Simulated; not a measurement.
Short convergence ladders for LuAu2 (I4mm, 3 atoms in the cell)

```yaml
crystal:
  lattice:
    - [-1.83158, 1.83158, 4.47095]
    - [1.83158, -1.83158, 4.47095]
    - [1.83158, 1.83158, -4.47095]
  atoms:
    - { symbol: Lu, position: [0.00559, 0.00559, 0.00000] }
    - { symbol: Au, position: [0.66394, 0.66394, 0.00000] }
    - { symbol: Au, position: [0.33606, 0.33606, 0.00000] }
```

Base method: LDA (PW92), default PAW files made with PBE (plane waves).

Base settings: basis.ecutwfc = 420 eV; kpoints.mp_grid.grid = 13 13 13; hamiltonian.xc = lda; hamiltonian.pseudopotentials = {kind: paw} (the program's default PAW files); scf.occupations.method = gaussian; scf.occupations.width = 0.1 eV.

The count of work is k-points × plane waves × bands × iterations; it is no time. Core times come from one kind of shared machine, to one figure; runs under 30 s give none.

**Shifted k-point meshes**

In this ladder: kpoints.mp_grid.shift = 0.5 0.5 0.5.

Only quantities that move along the ladder and can be compared are tabulated.

| kpoints.mp_grid.grid | free energy less the last step's (meV/atom) | pressure (GPa) | largest difference of a force vector from the last step's (eV/Å) | count of work / last |
|---|---|---|---|---|
| 2 2 2 | -1.92 | -5.63 | 0.162 | 0.0029 |
| 3 3 3 | 53.03 | -6.92 | 0.309 | 0.0058 |
| 4 4 4 | 3.37 | -8.51 | 0.085 | 0.0093 |
| 6 6 6 | 3.10 | -7.63 | 0.037 | 0.024 |
| 8 8 8 | 2.14 | -8.09 | 0.004 | 0.047 |
| 25 25 25 | 0.00 | -7.97 | 0.000 | 1.0 |

Coarsest kpoints.mp_grid.grid that holds the pressure within 0.5 GPa of the last step, with all finer ones: 6 6 6, at 0.024 of the last step's count of work; the step before is off by 0.54 GPa.

State of the free energy at the end of the ladder: it falls by 3.1 meV/atom over the last two steps. That is the error of the coarse 6 6 6 mesh, not of the last step: no mesh was run between 8 8 8 and 25 25 25, so the ladder doesn't show where the energy settles.

Coarsest kpoints.mp_grid.grid that holds the forces within 0.01 eV/Å of the last step, with all finer ones: 8 8 8, at 0.047 of the last step's count of work; the step before is off by 0.037 eV/Å.

Two neighbours can agree and both be off: 4 4 4 and 6 6 6 differ by 0.27 meV/atom in the free energy, yet lie about 3.1 meV/atom from the last step.

**The k-point mesh at a smearing width of 0.05 eV**

In this ladder: scf.occupations.width = 0.05 eV.

The second cell is the first with its lattice scaled by 0.98.

Only quantities that move along the ladder and can be compared are tabulated.

| kpoints.mp_grid.grid | free energy less the last step's (meV/atom) | energy of the compressed cell less the first (meV/atom) | pressure (GPa) | largest difference of a force vector from the last step's (eV/Å) | count of work / last | core time / last (rough) |
|---|---|---|---|---|---|---|
| 5 5 5 | -4.89 | -34.97 | -8.12 | 0.023 | 0.028 | – |
| 8 8 8 | 1.75 | -34.57 | -8.06 | 0.003 | 0.092 | – |
| 11 11 11 | 2.21 | -33.88 | -7.94 | 0.009 | 0.20 | 0.4 |
| 17 17 17 | 0.01 | -34.07 | -7.98 | 0.003 | 0.63 | 1 |
| 20 20 20 | 0.00 | -34.16 | -8.00 | 0.000 | 1.0 | 1 |

State of the pressure at the end of the ladder: still drifting one way, by 0.06 GPa over the last two steps, so the last step is no safe reference.

Coarsest kpoints.mp_grid.grid that holds the free energy within 1 meV/atom of the last step, with all finer ones: 17 17 17; the step before is off by 2.2 meV/atom.

Coarsest kpoints.mp_grid.grid that holds the forces within 0.02 eV/Å of the last step, with all finer ones: 8 8 8, at 0.092 of the last step's count of work; the step before is off by 0.023 eV/Å.

The energy difference between the two cells stays within 1 meV/atom of the last step's from 5 5 5 on, the total only from 17 17 17 on: much of the error is common to both cells and cancels.

**The mesh under tetrahedron occupations**

In this ladder: scf.occupations.method = tetrahedron; scf.occupations.width = default.

Only quantities that move along the ladder and can be compared are tabulated.

| kpoints.mp_grid.grid | free energy less the last step's (meV/atom) | pressure (GPa) | largest difference of a force vector from the last step's (eV/Å) | count of work / last |
|---|---|---|---|---|
| 5 5 5 | -12.68 | -8.26 | 0.023 | 0.020 |
| 7 7 7 | 0.31 | -8.02 | 0.025 | 0.038 |
| 8 8 8 | -1.59 | -8.06 | 0.005 | 0.056 |
| 12 12 12 | -0.12 | -8.02 | 0.006 | 0.15 |
| 24 24 24 | 0.00 | -7.99 | 0.000 | 1.0 |

Coarsest kpoints.mp_grid.grid that holds the forces within 0.02 eV/Å of the last step, with all finer ones: 8 8 8, at 0.056 of the last step's count of work; the step before is off by 0.025 eV/Å.

Coarsest kpoints.mp_grid.grid that holds the free energy within 2 meV/atom of the last step, with all finer ones: 7 7 7, at 0.038 of the last step's count of work; the step before is off by 13 meV/atom.

Coarsest kpoints.mp_grid.grid that holds the pressure within 0.05 GPa of the last step, with all finer ones: 12 12 12, at 0.15 of the last step's count of work; the step before is off by 0.07 GPa.

On the base run: the starting cell comes from a database of computed structures (which also holds hypothetical and non-ambient phases and stackings), without a prior relaxation at this level. Its lattice was rescaled by up to half a per cent. One atom was moved a little off its site on purpose. In the base run, with a pressure of about -8 GPa the cell is away from its equilibrium volume at this level. The program's pressure includes its estimate of the finite-basis (Pulay) stress.

Keys are those of the program.
